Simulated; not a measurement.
What pressure 0.7 GPa does to CdTe

Start from CdTe in the rock salt structure (space group Fm-3m, No. 225; a = 6.125 Å).

Modification: a hydrostatic pressure of 0.7 GPa.

All numbers come from PBE, PAW, 420 eV (no spin-orbit coupling). k-mesh 13×13×13 (Γ-centred); smearing 0.05 eV (Fermi–Dirac).

The volume per atom shrinks by 0.415 Å³ to 28.31 Å³ and the density goes up by 0.10 g/cm³ to 7.04 g/cm³. The lattice parameter a falls by 0.056 bohr to 11.519 bohr and the shortest interatomic distance decreases by 0.028 bohr (5.787 bohr → 5.759 bohr). The band gap remains zero.

Load acts through the strain it causes; cell and atoms are relaxed under it. Stability against distortions was not tested. All final runs are without spin polarisation. This is not the structure that CdTe has at room temperature and ambient pressure.
